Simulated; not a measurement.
For antifluorite Li₂O, r²SCAN (PAW) gives:

```
Quantity                              Result
------------------------------  ------------
equilibrium lattice constant a       4.573 Å
bulk modulus                        87.1 GPa
cohesive energy                 3.98 eV/atom
band gap at the measured cell        5.77 eV
elastic constant C11                 219 GPa
elastic constant C44                63.5 GPa
Voigt–Reuss–Hill shear modulus      75.9 GPa
```

What does B3LYP (VWN-RPA form) (plane waves, PAW) give for the same quantities?


- lattice constant a: 4.582 Å (increases by 0.2 %)
- bulk modulus: 86.6 GPa (drops by 0.6 %)
- cohesive energy: 3.90 eV/atom (falls by 0.08 eV/atom)
- band gap at the measured cell: 7.23 eV (rises by 1.46 eV)
- elastic constant C11: 219 GPa (stays essentially unchanged)
- elastic constant C44: 61.4 GPa (decreases by 3.3 %)
- Voigt–Reuss–Hill shear modulus: 74.5 GPa (decreases by 1.8 %)

For comparison: lattice constant a 4.573 Å (measured, low temperature, a(T) extrapolated to 0 K; zero-point expansion not removed; as tabulated in Shukla et al. (1998), arXiv:cond-mat/9803380); bulk modulus 89 GPa (measured, low temperature, extrapolated to 0 K; zero-point effect not removed; as tabulated in Shukla et al. (1998), arXiv:cond-mat/9803380); cohesive energy 4.06 ± 0.03 eV/atom (worked out here from tabulated enthalpies at 298 K, copied from a table, unchecked, brought to a static lattice with a Debye model, atoms in their spin–orbit ground levels; inputs from the CRC Handbook); band gap 8 eV (measured, temperature not stated, not corrected to a static lattice; as tabulated in Das et al. (2018), arXiv:1807.05623).

Changes are worked out from the printed values.

Unless a cell is named, each level is at its own relaxed cell (r²SCAN 7.97, B3LYP (VWN-RPA form) 8.02 Å³/atom).

Density-functional gaps are differences of (generalised) Kohn–Sham levels.

The program's density-functional and Hartree–Fock values are scalar-relativistic unless marked +SOC, with PAW data made under PBE.
